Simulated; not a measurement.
Start of a relaxation of beta tin (1 0 0) on wurtzite ZnO (0 0 1) (film strained to the substrate, started from cuts of the bulks and a machine-learned relaxation; slabs Zn12O12 and Sn8, which can lie off the formulas), prepared with a machine-learned potential:

```xyz
32
Lattice="5.6802 0.0000 -0.0089 0.0000 3.2795 0.0041 -0.7555 0.7194 28.5438" Properties=species:S:1:pos:R:3 pbc="T T T"
Zn     1.8825     3.3452     1.1996
Zn     4.7038     1.5971     1.1826
Zn     3.7702     3.2892     3.8766
Zn     0.9280     1.6565     3.8812
O      1.8753     3.2973     3.2607
O      4.7152     1.6503     3.2461
O      3.7726     3.2905     5.8845
O      0.9312     1.6521     5.8898
Zn     1.8806     3.2910     6.5494
Zn     4.7188     1.6501     6.5438
Zn     3.7754     3.2923     9.2104
Zn     0.9344     1.6496     9.2082
O      1.8816     3.2900     8.5460
O      4.7198     1.6529     8.5399
O      3.7802     3.2916    11.2075
O      0.9377     1.6398    11.2063
Zn     1.8867     3.2782    11.8594
Zn     4.7264     1.6520    11.8576
Zn     3.8035     3.2788    14.5088
Zn     0.9621     1.6024    14.4951
O      1.9106     3.2428    13.8618
O      4.7498     1.6337    13.8616
O      3.8632     3.1491    16.5084
O      1.1000     1.4668    16.5081
Sn     2.3169     2.3748    21.1835
Sn    -0.5212     1.2212    21.1924
Sn     4.9593     1.1862    17.8734
Sn     2.1147     2.9585    17.7502
Sn     2.3592     2.5735    27.5801
Sn    -0.4772     0.9860    27.6276
Sn    -0.5034     4.0842    24.3693
Sn     2.3303     2.7984    24.3282
```

Calculation: PBE (plane waves to 420 eV, PAW). No spin–orbit coupling; the runs are not spin-polarised. Its k-point mesh 6×10×1, Fermi–Dirac width 0.05 eV.

Held fixed: cell quantities a, b, gamma; free forces relaxed under 0.04 eV/Å.

Q: What does it relax into, and how much energy is released?

A: The energy falls by 0.514 eV, and the end has space group P1.

```xyz
32
Lattice="5.6801 0.0002 0.0433 0.0001 3.2793 -0.0340 -0.4936 0.3884 28.2038" Properties=species:S:1:pos:R:3 pbc="T T T"
Zn     2.3043     3.1545     1.1472
Zn     4.5665     1.5046     1.2224
Zn     3.8993     3.1800     3.8468
Zn     1.0583     1.5396     3.7733
O      2.0173     3.1722     3.1213
O      4.8425     1.5327     3.1870
O      3.8801     3.2067     5.8238
O      1.0416     1.5665     5.7780
Zn     1.9725     3.2136     6.4435
Zn     4.8326     1.5741     6.4908
Zn     3.8512     3.2477     9.1057
Zn     1.0124     1.6082     9.1083
O      1.9612     3.2409     8.4451
O      4.8057     1.6012     8.4884
O      3.8340     3.2741    11.1131
O      0.9895     1.6348    11.1141
Zn     1.9371     3.2811    11.7353
Zn     4.7699     1.6412    11.7833
Zn     3.8004     3.3109    14.4161
Zn     0.9644     1.6722    14.3709
O      1.9205     3.3058    13.7449
O      4.7473     1.6652    13.7991
O      3.7671     3.3299    16.4399
O      0.9606     1.6942    16.3755
Sn     2.8695     1.6897    20.6507
Sn     0.0449     0.0397    21.1072
Sn     4.7416     1.7001    17.7367
Sn     1.8560     3.3459    17.6236
Sn     2.5602     1.8551    26.9216
Sn    -0.2518     0.2214    27.3998
Sn    -0.0056     3.4958    24.1571
Sn     2.8594     1.9438    23.6839
```
